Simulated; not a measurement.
# Carrier doping in GaP

The parent structure is GaP in the zinc blende structure (space group F-43m, No. 216).

```yaml
crystal:
  lattice:
    - [0.00000, 2.71949, 2.71949]
    - [2.71949, 0.00000, 2.71949]
    - [2.71949, 2.71949, 0.00000]
  atoms:
    - { symbol: P, position: [0.75000, 0.75000, 0.75000] }
    - { symbol: Ga, position: [0.00000, 0.00000, 0.00000] }
```

Carriers are added at fixed cell with a uniform background; the Fermi–Dirac width is that of 300 K.

Computed with plane-wave PAW DFT at the PBEsol level (unnamed code 420 eV), spin-orbit coupling left out, earlier PAW set.

Notes on the quantities. Fermi level from band edge: Fermi level relative to the doped band's edge (positive inside the band; to 0.05 eV).

| case | gap between the host's bands | Fermi level from band edge |
|---|---|---|
| undoped | 1.45 eV | – |
| electrons 5.0×10^20 cm⁻³ | 1.45 eV | +0.15 eV |
| electrons 1.0×10^21 cm⁻³ | 1.44 eV | +0.25 eV |
| electrons 3.0×10^21 cm⁻³ | 1.41 eV | +0.45 eV |
| electrons 1.0×10^22 cm⁻³ | 1.32 eV | +0.85 eV |
| holes 5.0×10^20 cm⁻³ | 1.47 eV | +0.15 eV |
| holes 1.0×10^21 cm⁻³ | 1.49 eV | +0.25 eV |
| holes 3.0×10^21 cm⁻³ | 1.55 eV | +0.50 eV |
| holes 1.0×10^22 cm⁻³ | 1.75 eV | +0.95 eV |

Carriers are added with a uniform compensating background; total energy and stress of such cells depend on the potential's zero and are not compared; many-body gap narrowing is missing at this level. No phonon test of stability was made.
